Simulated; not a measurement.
**Unnamed-code run on YN (Fm-3m, 2 atoms in the cell): self-consistent single point**

Level of theory: PBE (plane waves, PAW; the unnamed code).

The input file:

Unnamed-code input:
```yaml
# YN
crystal:
  lattice:
    - [0.000000, 2.491696, 2.491696]
    - [2.491696, 0.000000, 2.491696]
    - [2.491696, 2.491696, 0.000000]
  atoms:
    - { symbol: Y, position: [0.000000, 0.000000, 0.000000] }
    - { symbol: N, position: [0.500000, 0.500000, 0.500000] }
kpoints:
  mp_grid:
    grid: [6, 6, 6]
hamiltonian:
  xc: pbe
  pseudopotentials:
    kind: paw
scf:
  occupations:
    method: gaussian
    width: 0.272
output:
  forces: true
  eigenvalues: true
  stress: true
```

The program printed (abridged):

```
WARN basis.ecutwfc = 420 eV, the default
WARN dft: RAYON_NUM_THREADS=1 ignored (pool sized by the plan → 1); use --threads N
Pseudopotentials: kind: paw
Pseudopotential: Y, paw, valence charge 11
Pseudopotential: N, paw, valence charge 5
Crystal: 2 atoms, lattice volume = 30.940 Å³
Basis set: ecut = 420 eV, 609 PW (Γ), exchange–correlation on 48×48×48 points (8 copies of the dense FFT grid, shifted against one another)
Bands: 12, of which v1, the nominal top of the filled ones, is band 8 counted from 1 (7 counted from 0)
Symmetry: 48 space group operations
Space group: Fm-3m (ITA 225), of the structure as read, at distance tolerance 3.1e-5 Å
k-points: 16 of 216
Initial density: superposition of atomic densities (neutral atoms: chi_scale 0, normalization atom), corrected by the library's trained network
Initial wavefunctions: pseudopotential atomic-orbital guess
Eigensolver: davidson
Functional: x = pbe(κ = 0.804, μ = 0.2195149727645171), c = pbe(β = 0.06672455060314922)
SCF iter   1: F=—  HF=-4236.044272 eV  |F-HF|=—  |Δ(HF+E_count)|=         —  Δρ=5.83e-4  dr2=5.67e-5  ethr=1.77e-3  ⟨swp⟩=4.9  Hψ=967  notcnv=0
all-band conjugate gradients solve this SCF's bands
preconditioner: auto → none
SCF iter   2: F=—  HF=-4236.043540 eV  |F-HF|=—  |Δ(HF+E_count)|=   7.31e-4  Δρ=2.15e-4  dr2=7.03e-6  ethr=3.55e-7  ⟨swp⟩=2.6  Hψ=474  notcnv=0
SCF iter   3: F=—  HF=-4236.043559 eV  |F-HF|=—  |Δ(HF+E_count)|=   1.82e-5  Δρ=1.13e-4  dr2=1.34e-6  ethr=4.40e-8  ⟨swp⟩=2.8  Hψ=314  notcnv=0
iter 4 did not close the SCF: its close was put off for the readings that it lacked (scf_convergence_deferred on its scf_iter line)
SCF iter   4: F=-4236.043568 eV  HF=-4236.043568 eV  |F-HF|=2.06e-8  |Δ(HF+E_count)|=   9.08e-6  Δρ=1.44e-5  dr2=4.58e-8  ethr=8.40e-9  ⟨swp⟩=2.1  Hψ=307  notcnv=0
iter 5 did not close the SCF: its close was put off for the readings that it lacked (scf_convergence_deferred on its scf_iter line)
SCF iter   5: F=-4236.043568 eV  HF=-4236.043568 eV  |F-HF|=5.41e-9  |Δ(HF+E_count)|=   6.77e-9  Δρ=6.23e-6  dr2=9.37e-9  ethr=2.86e-10  ⟨swp⟩=2.1  Hψ=310  notcnv=0
SCF iter   6: F=-4236.043568 eV  HF=-4236.043568 eV  |F-HF|=3.37e-11  |Δ(HF+E_count)|=   2.00e-9  Δρ=4.04e-7  dr2=6.05e-11  ethr=5.86e-11  ⟨swp⟩=1.1  Hψ=577  notcnv=0
SCF 1 converged in 6 iterations: F = -4236.043568 eV  dr2 = 6.05e-11
SCF converged after 6 iterations
Free energy (F): -4236.043568 eV
Harris-Foulkes:  -4236.043568 eV  (|F-HF|=3.37e-11)
Internal energy: -4236.039974 eV  (E = F + TS)
E sigma→0 (E₀):  -4236.041771 eV
Entropy (-TS):   -0.003594 eV (-1.797 meV/atom)
Fermi energy:    11.341350 eV
--- Per-component energies (eV) ---
  E_band       = -63.821207
  E_kinetic    = 434.289417
  E_local      = -631.817322  (includes V_loc(G=0)·N_el)
  E_nonlocal   = 94.474797
  E_hartree    = 193.934422
  E_xc         = -234.756488
  E_vxc        = -277.200536  (∫ρ·V_xc dr)
  E_paw        = -2951.870180  (= ΣΔE_a)
  E_vpaw       = -71.436371  (= ΣTr[D̂ρ^β])
  E_aug_tail   = 0.000094  (compensation charges beyond the density's cutoff)
  E_ewald      = -1140.294713
  E_smearing   = -0.003594  (= −TS)
  E_closure    = 0.000000  (closes the sum)
  Σ components = -4236.043568   (vs F -4236.043568, Δ=0.00e0)
--- Forces (eV/Å), atoms counted from 1 ---
  atom   1  Y     -0.00000000     0.00000000     0.00000000
  atom   2  N      0.00000000    -0.00000000    -0.00000000
  max |Σ_I F_I| component: 7.89e-30 eV/Å
--- Stress (GPa, compression-positive) ---
       -6.714506      -0.000000      -0.000000
        0.000000      -6.714506       0.000000
       -0.000000       0.000000      -6.714506
  P = ⅓ Tr σ = -6.7145 GPa (-67.145 kbar)
  The stress holds the Pulay correction. Without it, at fixed plane waves, as pw.x and ABINIT print it: P = -6.9918 GPa
--- Band table (eV; the first three rows and the last of 16) ---
  k-point 0: bands = ["-29.8603", "-9.5548", "-9.5548", "-9.5548", "-1.5507", "11.1952", "11.1952", "11.1952", "14.2448", "14.2448", "14.2448", "14.8519"]
  k-point 1: bands = ["-29.8375", "-9.8043", "-9.5728", "-9.5728", "-1.1709", "9.8174", "10.4623", "10.4623", "14.4115", "14.8445", "14.8445", "16.2271"]
  k-point 2: bands = ["-29.7914", "-10.2569", "-9.6084", "-9.6084", "-0.4208", "8.0287", "9.4770", "9.4770", "15.2724", "16.2554", "16.2554", "17.9127"]
  k-point 15: bands = ["-29.7387", "-10.1455", "-9.9320", "-9.8689", "-0.8190", "9.5108", "9.5681", "9.8490", "13.5469", "16.6049", "17.9290", "18.6561"]
```

The run converged in 6 iterations.

The starting cell comes from a database of computed structures (which also holds hypothetical and non-ambient phases and stackings), without a prior relaxation at this level. Its lattice was rescaled by a random factor within 2.5 % of one. With a pressure of about -7 GPa the cell is away from its equilibrium volume at this level. The unnamed code's pressure includes its estimate of the finite-basis (Pulay) stress.
